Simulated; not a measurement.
A 64-atom cell of Co on the Si site in CoSi (P2_13), charge 0, off equilibrium (a step of a relaxation). Computed with PBE, PAW (plane waves to 420 eV). 4×4×4 shifted k-points, no spin polarisation. The relaxation began from host sites. No random moves were made, so the site's symmetry is held.

```
64
Lattice="8.861 0.000 0.000 0.000 8.861 0.000 0.000 0.000 8.861" Properties=species:S:1:pos:R:3 pbc="T T T"
Co     0.642     0.642     0.642
Co     1.573     3.788     2.858
Co     2.858     1.573     3.788
Co     3.788     2.858     1.573
Co     0.695     1.520     2.910
Si     1.520     2.910     0.695
Si     2.910     0.695     1.520
Si     3.736     3.736     3.736
Co     0.642     0.642     5.073
Co     1.573     3.788     7.288
Co     2.858     1.573     8.218
Co     3.788     2.858     6.003
Si     0.695     1.520     7.340
Si     1.520     2.910     5.125
Si     2.910     0.695     5.951
Si     3.736     3.736     8.166
Co     0.642     5.073     0.642
Co     1.573     8.218     2.858
Co     2.858     6.003     3.788
Co     3.788     7.288     1.573
Si     0.695     5.951     2.910
Si     1.520     7.340     0.695
Si     2.910     5.125     1.520
Si     3.736     8.166     3.736
Co     0.642     5.073     5.073
Co     1.573     8.218     7.288
Co     2.858     6.003     8.218
Co     3.788     7.288     6.003
Si     0.695     5.951     7.340
Si     1.520     7.340     5.125
Si     2.910     5.125     5.951
Si     3.736     8.166     8.166
Co     5.073     0.642     0.642
Co     6.003     3.788     2.858
Co     7.288     1.573     3.788
Co     8.218     2.858     1.573
Si     5.125     1.520     2.910
Si     5.951     2.910     0.695
Si     7.340     0.695     1.520
Si     8.166     3.736     3.736
Co     5.073     0.642     5.073
Co     6.003     3.788     7.288
Co     7.288     1.573     8.218
Co     8.218     2.858     6.003
Si     5.125     1.520     7.340
Si     5.951     2.910     5.125
Si     7.340     0.695     5.951
Si     8.166     3.736     8.166
Co     5.073     5.073     0.642
Co     6.003     8.218     2.858
Co     7.288     6.003     3.788
Co     8.218     7.288     1.573
Si     5.125     5.951     2.910
Si     5.951     7.340     0.695
Si     7.340     5.125     1.520
Si     8.166     8.166     3.736
Co     5.073     5.073     5.073
Co     6.003     8.218     7.288
Co     7.288     6.003     8.218
Co     8.218     7.288     6.003
Si     5.125     5.951     7.340
Si     5.951     7.340     5.125
Si     7.340     5.125     5.951
Si     8.166     8.166     8.166
```

Which atoms (counted from 1) feel the largest forces, and how much energy is released by the end of this relaxation?


| atom | Fx | Fy | Fz | size (eV/Å) |
|---|---|---|---|---|
| Co36 | -0.76 | 0.76 | -0.76 | 1.32 |
| Co3 | 0.83 | -0.25 | 0.17 | 0.88 |
| Co18 | 0.17 | -0.83 | 0.25 | 0.88 |
| Co9 | 0.25 | -0.17 | 0.83 | 0.88 |
Relaxation lowers the energy by 0.54 eV.
